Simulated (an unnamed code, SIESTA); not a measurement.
A SIESTA input for a self-consistent single point of CrClO (Pmmn, 6 atoms in the cell) (DFT, LDA PW92, numerical atomic orbitals DZP, PseudoDojo LDA standard norm-conserving potentials (rewritten from UPF to PSML)):

```
# files in the folder: Cr.psml Cl.psml O.psml (PseudoDojo LDA standard)
SystemName  CrClO
SystemLabel crclo

NumberOfAtoms                6
NumberOfSpecies              3
%block ChemicalSpeciesLabel
  1 24 Cr
  2 17 Cl
  3 8 O
%endblock ChemicalSpeciesLabel
LatticeConstant              1.0 Ang
%block LatticeVectors
     3.148609000    0.000000000    0.000000000
     0.000000000    3.816295000    0.000000000
     0.000000000    0.000000000    7.849078000
%endblock LatticeVectors
AtomicCoordinatesFormat      ScaledCartesian
%block AtomicCoordinatesAndAtomicSpecies
     0.000000000    0.000000000    0.832316231  1
     1.574304500    1.908147500    7.016761769  1
     0.000000000    1.908147500    5.348518731  2
     1.574304500    0.000000000    2.500559269  2
     1.574304500    0.000000000    7.439513110  3
     0.000000000    1.908147500    0.409564890  3
%endblock AtomicCoordinatesAndAtomicSpecies

XC.functional                LDA
XC.authors                   PW92
PAO.BasisSize                DZP
PAO.EnergyShift              0.01 Ry
MeshCutoff                   350 Ry
%block kgrid.MonkhorstPack
    5   0   0  0.0
    0   4   0  0.0
    0   0   2  0.0
%endblock kgrid.MonkhorstPack
OccupationFunction           FD
ElectronicTemperature        10.0 meV
Spin                         polarized
%block DM.InitSpin
  1 +3.00
  2 +3.00
  3 +0.00
  4 +0.00
  5 +0.00
  6 +0.00
%endblock DM.InitSpin

MaxSCFIterations             150
SCF.Mixer.Method             Broyden
SCF.Mixer.Weight             0.1
SCF.Mixer.History            8
SCF.DM.Tolerance             1.0E-04
Diag.ParallelOverK           true
WriteForces                  true
Charge.Mulliken              end
```

Question: Translate this input to the unnamed code.

Answer: This is the input that was run; spellings and numerical settings could be chosen otherwise.

Unnamed-code input:
```yaml
crystal:
  lattice:
    - [3.148609, 0.000000, 0.000000]
    - [0.000000, 3.816295, 0.000000]
    - [0.000000, 0.000000, 7.849078]
  atoms:
    - { symbol: Cr, position: [0.000000, 0.000000, 0.106040], spin: 3.0 }
    - { symbol: Cr, position: [0.500000, 0.500000, 0.893960], spin: 3.0 }
    - { symbol: Cl, position: [0.000000, 0.500000, 0.681420] }
    - { symbol: Cl, position: [0.500000, 0.000000, 0.318580] }
    - { symbol: O, position: [0.500000, 0.000000, 0.947820] }
    - { symbol: O, position: [0.000000, 0.500000, 0.052180] }
basis:
  ecutwfc: 420.0
kpoints:
  mp_grid: { grid: [5, 4, 2] }
hamiltonian:
  xc: lda
  pseudopotentials: { paw: { folder: ./paw }, kind: paw }
magnetization:
  spin_polarized: true
scf:
  occupations: { method: fermi_dirac, width: 0.01 }
output:
  forces: true
  eigenvalues: true
  stress: true
```

Basis, cutoffs, solver keys and any potentials are the target program's own. This input uses DFT, LDA (PW92), plane waves, PAW files made with PBE. LDA parametrisations can differ slightly between programs.

The starting cell comes from a database of computed structures (which also holds hypothetical and non-ambient phases and stackings), without a prior relaxation at this level. Its lattice was rescaled by a random factor within 2.5 % of one.
